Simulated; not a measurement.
Band gap of RuSb2 (Pnnm, No. 58) at several levels of theory

The reference, 0.29 eV (measured, temperature not stated, not corrected to a static lattice, indirect, transport; as tabulated in Tomczak (2018), arXiv:1802.07220), is not set against levels without spin–orbit coupling, which matters for this solid.

```json
[
 {"level (code)": "LDA", "value (eV)": "0.00", "cell (Å³/atom)": "21.05"},
 {"level (code)": "PBEsol", "value (eV)": "0.00", "cell (Å³/atom)": "21.01"},
 {"level (code)": "r²SCAN", "value (eV)": "0.15", "cell (Å³/atom)": "21.50"},
 {"level (code)": "r²SCAN+SOC", "value (eV)": "0.19 (indirect)", "cell (Å³/atom)": "21.05"}
]
```

Computed values are for a static lattice. Spin–orbit coupling is included only where a level's name says +SOC; with heavier elements it mostly lowers gaps and can invert bands. A gap of zero means that the bands touch or overlap; how far they overlap is not shown.  LDA, PBEsol: the run has no spin polarisation, so it can have missed a magnetic state. r²SCAN+SOC: the gap is read on the k mesh or supercell of the run alone and can be too large. Values are at the measured cell; PBEsol at the level's own equilibrium cell; r²SCAN at the level's own equilibrium cell. The step from r²SCAN to r²SCAN+SOC therefore changes the cell as well, and doesn't show the effect of spin–orbit coupling alone. Cutoffs differ between the levels. The program's density-functional and Hartree–Fock values are scalar-relativistic unless marked +SOC, with PAW data made under PBE.

The program is a first-principles code.
